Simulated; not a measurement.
# PbI2 (R-3m, No. 166, 6 atoms in the cell; start mp-540789)

Computed with PBEsol (PAW).

Settings: plane-wave cutoff 520 eV, 8×8×8 k mesh, Fermi–Dirac smearing 0.01 eV, scalar-relativistic PAW data made under PBE.

Cell (relaxed at this level):

```cif
data_I12Pb6
_chemical_formula_sum 'Pb6 I12'
_space_group_name_H-M_alt 'R-3m :H'
_space_group_IT_number 166
_space_group_name_Hall '-R 3 2"'
_cell_length_a 4.54000
_cell_length_b 4.54000
_cell_length_c 42.59121
_cell_angle_alpha 90.000
_cell_angle_beta 90.000
_cell_angle_gamma 120.000
loop_
_atom_site_label
_atom_site_type_symbol
_atom_site_symmetry_multiplicity
_atom_site_Wyckoff_symbol
_atom_site_fract_x
_atom_site_fract_y
_atom_site_fract_z
_atom_site_occupancy
Pb1 Pb 3 a 0.00000 0.00000 0.00000 1
Pb2 Pb 3 b 0.00000 0.00000 0.50000 1
I1 I 6 c 0.00000 0.00000 0.12292 1
I2 I 6 c 0.00000 0.00000 0.28959 1
```
(The calculation used a cell of 6 atoms; values per cell refer to that cell.)

```
Quantity                        Value
--------  ---------------------------
band gap  2.17 eV (on the SCF k mesh)
```

Note: the relaxation could not lower the start's symmetry, so the cell can be a saddle point above a distorted one.

Spin–orbit coupling is not included; with these elements it can move the gap by several tenths of an eV or more.

A start named mp-… is a Materials Project structure, which need not be a measured phase.
